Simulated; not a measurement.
Structure of molten Si24O47F2 (periodic cell): The frame is taken from the liquid, at a set temperature of 3500 K (mean kinetic temperature of the stretch 3615 K), run with the CHGNet potential and a short-range wall. O and F atoms were pushed apart under 1.9 Å during the dynamics, to hinder bonds among them. The volume is set by the preparation, not predicted. It is a model cell: composition and starting density were chosen by hand, and all elements were melted together. The stretch lasted under a few ps.

```yaml
crystal:
  lattice:
    - [10.32905, 0.00000, 0.00000]
    - [0.00000, 10.32905, 0.00000]
    - [0.00000, 0.00000, 10.32905]
  atoms:
    - { symbol: Si, position: [0.84708, 0.33764, 0.68213] }
    - { symbol: Si, position: [0.52949, 0.63790, 0.68614] }
    - { symbol: Si, position: [0.56776, 0.15963, 0.35604] }
    - { symbol: Si, position: [0.44912, 0.95321, 0.95817] }
    - { symbol: Si, position: [0.15432, 0.86866, 0.33123] }
    - { symbol: Si, position: [0.52963, 0.33707, 0.59410] }
    - { symbol: Si, position: [0.93546, 0.16109, 0.13715] }
    - { symbol: Si, position: [0.44936, 0.66829, 0.01808] }
    - { symbol: Si, position: [0.90359, 0.05134, 0.68722] }
    - { symbol: Si, position: [0.14988, 0.60170, 0.29274] }
    - { symbol: Si, position: [0.34917, 0.13628, 0.19264] }
    - { symbol: Si, position: [0.96264, 0.48270, 0.50001] }
    - { symbol: Si, position: [0.16481, 0.02542, 0.58175] }
    - { symbol: Si, position: [0.98225, 0.14069, 0.40273] }
    - { symbol: Si, position: [0.63885, 0.83673, 0.47216] }
    - { symbol: Si, position: [0.35144, 0.13670, 0.74723] }
    - { symbol: Si, position: [0.75843, 0.68021, 0.06572] }
    - { symbol: Si, position: [0.12128, 0.97220, 0.09575] }
    - { symbol: Si, position: [0.77006, 0.96756, 0.96096] }
    - { symbol: Si, position: [0.64420, 0.36669, 0.17379] }
    - { symbol: Si, position: [0.65510, 0.65456, 0.28452] }
    - { symbol: Si, position: [0.80657, 0.69483, 0.56574] }
    - { symbol: Si, position: [0.83938, 0.42276, 0.96703] }
    - { symbol: Si, position: [0.34820, 0.42775, 0.17249] }
    - { symbol: O, position: [0.46352, 0.68013, 0.83778] }
    - { symbol: O, position: [0.89527, 0.30147, 0.06306] }
    - { symbol: O, position: [0.76603, 0.85007, 0.55027] }
    - { symbol: O, position: [0.33026, 0.02587, 0.61021] }
    - { symbol: O, position: [0.60504, 0.66888, 0.07797] }
    - { symbol: O, position: [0.60939, 0.94982, 0.97450] }
    - { symbol: O, position: [0.81697, 0.96058, 0.81010] }
    - { symbol: O, position: [0.80241, 0.68998, 0.22254] }
    - { symbol: O, position: [0.20244, 0.15864, 0.77613] }
    - { symbol: O, position: [0.38182, 0.52382, 0.05047] }
    - { symbol: O, position: [0.13118, 0.20058, 0.45537] }
    - { symbol: O, position: [0.67702, 0.34869, 0.64496] }
    - { symbol: O, position: [0.43155, 0.04319, 0.08949] }
    - { symbol: O, position: [0.72525, 0.64691, 0.41906] }
    - { symbol: O, position: [0.93121, 0.59932, 0.62474] }
    - { symbol: O, position: [0.11878, 0.80635, 0.05539] }
    - { symbol: O, position: [0.71860, 0.61326, 0.66877] }
    - { symbol: O, position: [0.43934, 0.10566, 0.31169] }
    - { symbol: O, position: [0.42270, 0.83337, 0.06910] }
    - { symbol: O, position: [0.06541, 0.97921, 0.43357] }
    - { symbol: O, position: [0.21269, 0.74282, 0.23044] }
    - { symbol: O, position: [0.63866, 0.01523, 0.43185] }
    - { symbol: O, position: [0.82527, 0.82007, 0.98457] }
    - { symbol: O, position: [0.20552, 0.06552, 0.18825] }
    - { symbol: O, position: [0.54737, 0.28126, 0.45264] }
    - { symbol: O, position: [0.29817, 0.28096, 0.13850] }
    - { symbol: O, position: [0.63224, 0.23217, 0.23509] }
    - { symbol: O, position: [0.04274, 0.52190, 0.37173] }
    - { symbol: O, position: [0.86850, 0.09207, 0.53378] }
    - { symbol: O, position: [0.91486, 0.34366, 0.54029] }
    - { symbol: O, position: [0.85589, 0.56925, 0.00569] }
    - { symbol: O, position: [0.89224, 0.19615, 0.74541] }
    - { symbol: O, position: [0.48704, 0.36734, 0.18598] }
    - { symbol: O, position: [0.42446, 0.26990, 0.70144] }
    - { symbol: O, position: [0.84637, 0.44718, 0.80365] }
    - { symbol: O, position: [0.78431, 0.04679, 0.10539] }
    - { symbol: O, position: [0.66539, 0.48304, 0.27941] }
    - { symbol: O, position: [0.46731, 0.48977, 0.65274] }
    - { symbol: O, position: [0.60153, 0.81187, 0.31568] }
    - { symbol: O, position: [0.68963, 0.36491, 0.01390] }
    - { symbol: O, position: [0.41118, 0.00005, 0.81985] }
    - { symbol: O, position: [0.04094, 0.99214, 0.68012] }
    - { symbol: O, position: [0.50485, 0.74010, 0.54639] }
    - { symbol: O, position: [0.11869, 0.73529, 0.42355] }
    - { symbol: O, position: [0.03201, 0.06816, 0.01639] }
    - { symbol: O, position: [0.93403, 0.22028, 0.26860] }
    - { symbol: O, position: [0.26750, 0.51430, 0.27269] }
    - { symbol: F, position: [0.00855, 0.89227, 0.22878] }
    - { symbol: F, position: [0.28768, 0.92569, 0.38231] }
```

Level of theory: PBE, scalar-relativistic without spin-orbit coupling (plane waves to 420 eV, PAW). Sampling: the zone centre alone; Fermi-Dirac width 0.1 eV; no spin polarisation.

Question: What static pressure (without the ions' kinetic part) does the frame have on this sampling and cutoff?

Answer: -2.63 GPa

Question: Give the DFT forces beside those of the CHGNet potential, and the mean absolute difference of the components.

Answer: 
| atom | Fx | Fy | Fz | Fx CHGNet | Fy CHGNet | Fz CHGNet |
|---|---|---|---|---|---|---|
| Si1 | -5.78 | -1.78 | 3.82 | -5.37 | -1.06 | 2.93 |
| Si2 | 1.00 | -0.73 | -1.29 | 1.21 | -1.33 | -1.45 |
| Si3 | 4.87 | -3.05 | 3.33 | 4.96 | -2.77 | 2.79 |
| Si4 | 4.10 | -0.08 | 4.94 | 4.38 | -0.09 | 6.42 |
| Si5 | -2.11 | -4.22 | 2.35 | -2.89 | -3.69 | 2.79 |
| Si6 | -0.37 | 2.45 | 4.63 | -0.07 | 3.00 | 4.64 |
| Si7 | -4.32 | -3.31 | -11.95 | -4.15 | -3.13 | -10.58 |
| Si8 | 0.09 | 2.13 | -2.82 | 0.56 | 2.19 | -2.63 |
| Si9 | -3.67 | 0.21 | 1.23 | -3.47 | 0.32 | 1.23 |
| Si10 | -0.66 | 8.93 | 3.25 | -1.71 | 7.01 | 3.08 |
| Si11 | 0.36 | -0.58 | -4.08 | 0.33 | -0.78 | -4.15 |
| Si12 | 1.12 | 4.72 | 0.36 | 0.48 | 4.44 | 0.93 |
| Si13 | 1.28 | 3.49 | -0.06 | 0.66 | 3.78 | -0.57 |
| Si14 | 3.05 | -1.43 | 6.06 | 2.47 | -1.23 | 4.73 |
| Si15 | -7.18 | 2.99 | -4.04 | -6.38 | 2.24 | -4.16 |
| Si16 | -2.60 | -2.19 | -2.15 | -1.91 | -1.81 | -2.18 |
| Si17 | 6.61 | 4.96 | -0.82 | 6.41 | 4.40 | -0.26 |
| Si18 | -0.75 | -6.75 | -2.47 | -0.53 | -4.83 | -1.62 |
| Si19 | -2.36 | -2.22 | 1.96 | -2.83 | -2.15 | 2.39 |
| Si20 | -1.73 | 2.55 | -2.62 | -1.85 | 2.09 | -2.69 |
| Si21 | 2.56 | 0.50 | -1.08 | 2.11 | 0.51 | -0.85 |
| Si22 | -2.14 | -3.15 | 0.31 | -1.92 | -3.83 | -0.52 |
| Si23 | -2.25 | -3.26 | -0.58 | -2.24 | -3.73 | -0.50 |
| Si24 | 1.50 | -1.55 | -2.03 | 1.59 | -1.50 | -1.75 |
| O25 | 1.11 | -0.49 | 0.52 | 0.95 | -0.28 | 0.88 |
| O26 | 2.55 | 0.23 | -0.99 | 3.08 | 0.49 | -1.34 |
| O27 | 4.15 | -1.13 | 2.46 | 3.85 | -1.47 | 2.53 |
| O28 | -3.27 | 0.35 | -1.30 | -2.91 | 0.62 | -1.29 |
| O29 | -2.33 | -1.46 | 0.17 | -1.72 | -1.43 | 0.18 |
| O30 | 0.79 | 0.20 | -2.02 | 1.33 | 0.19 | -2.75 |
| O31 | 1.62 | 3.15 | -3.60 | 1.60 | 3.64 | -3.44 |
| O32 | -1.28 | -0.24 | -3.79 | -1.44 | -0.12 | -4.21 |
| O33 | 0.34 | 0.31 | 0.12 | 0.22 | 0.02 | -0.14 |
| O34 | -0.13 | 3.32 | -1.16 | -0.27 | 3.61 | -1.49 |
| O35 | -2.80 | -1.21 | 0.37 | -2.04 | -1.73 | 1.26 |
| O36 | 3.49 | -0.95 | 0.80 | 3.49 | -1.25 | 0.88 |
| O37 | -2.12 | 3.65 | -0.43 | -2.41 | 4.18 | -0.79 |
| O38 | 2.95 | 0.27 | 7.95 | 2.88 | 0.75 | 8.08 |
| O39 | 1.62 | -0.85 | -4.47 | 2.05 | 0.28 | -4.71 |
| O40 | 1.11 | 5.11 | -1.57 | 1.07 | 4.32 | -1.25 |
| O41 | -4.50 | 1.91 | 1.19 | -5.56 | 2.52 | 1.42 |
| O42 | -4.65 | -0.50 | 0.06 | -4.75 | -0.47 | 0.30 |
| O43 | -1.28 | -5.35 | -2.96 | -1.75 | -6.12 | -3.71 |
| O44 | 0.83 | -0.25 | -0.28 | 0.53 | -0.34 | -0.30 |
| O45 | 0.22 | -0.74 | -0.72 | -0.14 | -0.27 | -0.71 |
| O46 | -1.34 | 1.32 | -0.25 | -1.36 | 1.77 | -0.05 |
| O47 | -1.60 | -3.77 | 2.22 | -1.62 | -4.06 | 2.47 |
| O48 | -0.85 | -1.11 | 1.34 | -0.47 | -1.37 | 1.10 |
| O49 | -1.05 | 0.21 | 0.20 | -1.32 | -0.08 | 0.38 |
| O50 | -2.45 | -0.82 | 0.59 | -2.49 | -1.01 | 0.66 |
| O51 | 4.15 | -4.95 | 1.65 | 4.39 | -5.10 | 1.61 |
| O52 | -2.42 | -3.00 | 0.59 | -1.39 | -2.19 | -0.10 |
| O53 | 1.25 | 1.00 | -2.87 | 1.07 | 0.81 | -3.01 |
| O54 | 0.59 | 0.49 | -0.81 | 0.18 | -0.30 | -0.27 |
| O55 | -0.24 | 0.83 | 0.86 | -0.47 | 1.36 | 0.93 |
| O56 | -0.47 | 2.73 | 0.50 | -0.52 | 2.69 | 0.70 |
| O57 | -0.16 | 2.17 | 0.39 | -0.03 | 2.49 | 0.39 |
| O58 | 1.60 | -1.51 | -0.89 | 1.37 | -2.21 | -0.85 |
| O59 | 1.32 | -2.75 | 0.66 | 1.49 | -3.31 | 0.85 |
| O60 | 3.82 | 2.60 | -0.66 | 3.91 | 2.21 | -1.26 |
| O61 | 0.34 | 1.64 | -1.02 | 0.35 | 1.79 | -1.39 |
| O62 | 1.40 | 0.63 | -1.46 | 1.31 | 0.86 | -1.64 |
| O63 | -0.78 | -2.46 | -0.37 | -0.83 | -2.54 | -0.28 |
| O64 | -0.70 | 1.88 | 1.43 | -1.37 | 2.21 | 1.78 |
| O65 | -0.29 | 1.50 | -0.42 | -0.42 | 1.58 | -0.37 |
| O66 | 3.70 | -1.90 | -0.48 | 3.69 | -1.90 | -0.37 |
| O67 | 2.42 | 0.53 | 2.13 | 2.40 | 0.63 | 2.30 |
| O68 | -0.21 | -0.38 | -0.44 | 0.16 | 0.19 | -0.95 |
| O69 | -2.01 | 2.61 | 1.91 | -1.75 | 2.07 | 1.74 |
| O70 | 0.85 | -0.01 | 7.91 | 0.86 | -0.05 | 7.54 |
| O71 | 2.23 | -3.12 | 0.08 | 2.65 | -3.32 | 0.00 |
| F72 | 1.13 | 1.73 | 0.89 | 1.29 | 1.34 | 0.95 |
| F73 | 0.72 | -0.06 | -0.24 | 1.01 | 0.25 | -0.30 |
(forces in eV/Å)
Mean absolute difference 0.335 eV/Å against an r.m.s. DFT component of 2.67 eV/Å.
